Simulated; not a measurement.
## Worked sum: formation energy of HC (Pnma) from the elements

This concerns the formation energy of HC (Pnma) from the elements. Reaction: C (graphite) + 1/2 H2 (gas) → HC (Pnma). The sign is products less reactants. The value is per atom of the solid.

HC (Pnma), 8 atoms in the cell; this is a hand-built crystal of trans-polyacetylene chains. The relaxation left all C–C bonds in a chain equal, whereas the real polymer has alternating short and long bonds. Conventional cell: a = 7.1763 Å, b = 2.4666 Å, c = 3.9394 Å, α = 90.00°, β = 90.00°, γ = 90.00°.

The program with PAW potentials; structures come from PBE+D3(BJ) relaxations, nuclei static, no net charge. The program runs with its default PAW set. Other levels take these structures. The lattices are those relaxed with PBE+D3(BJ), so at other levels the solids can be strained. A dispersion term (D3(BJ), or D4 for r2SCAN) was computed beside these levels and is taken off wherever the name lacks it.

Total energies of the cells in eV, at zero smearing width. They compare only within one column; the weights balance every element.

```csv
cell,atoms,weight,PBE
HC (Pnma),8,+1,-1067.07810
C (graphite),4,−1,-1003.71719
H2 (gas),2,−2,-31.74439
```

PBE: (-1067.07810) − (-1003.71719) − 2 × (-31.74439) = 0.128 eV; dividing by 8 atoms gives 0.02 eV/atom.

What follows from the PBE value: A formula unit of HC has 2 atoms, so it forms with 0.0160 × 2 = 0.032 eV, or 3.1 kJ/mol at 96.485 kJ/mol per eV.
